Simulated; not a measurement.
ZnO under load (space group P6_3mc), the program with PBEsol with spin-orbit coupling, rigid bands. Condition of this run: biaxial stress xx = yy = -2 GPa (compression positive) (the target of the relaxation). Band gap 0.70 eV, N_c = 1.36e18 cm⁻³ and N_v = 7.53e19 cm⁻³ at 300 K, conductivity masses along z (a = (3.26, 0.00, 0.00) Å; b = (-1.63, 2.82, 0.00) Å; c = (0.00, 0.00, 5.16) Å) of 0.157 mₑ (electrons) and 2.91 mₑ (holes). Take k_BT = 0.02585 eV.

Problem. What thermal injection velocity √(2k_BT/πm) limits a ballistic channel along the direction named?

Solution. 1.36e7 cm/s for electrons and 3.15e6 cm/s for holes, a ratio of √(m_h/m_e) = 4.31, for dilute carriers.

Problem. Find the intrinsic carrier density and the intrinsic Fermi level.

Solution. n_i = √(N_c N_v) exp(−E_g/2k_BT) = 1.01e19 × exp(−13.54) = 1.3e13 cm⁻³. The level lies (k_BT/2) ln(N_v/N_c) = 52 meV from mid-gap (positive towards the conduction band). Each 0.1 eV added to the gap lowers n_i by a factor of 6.9.

Rigid bands with the computed gap; masses take one relaxation time for all states.
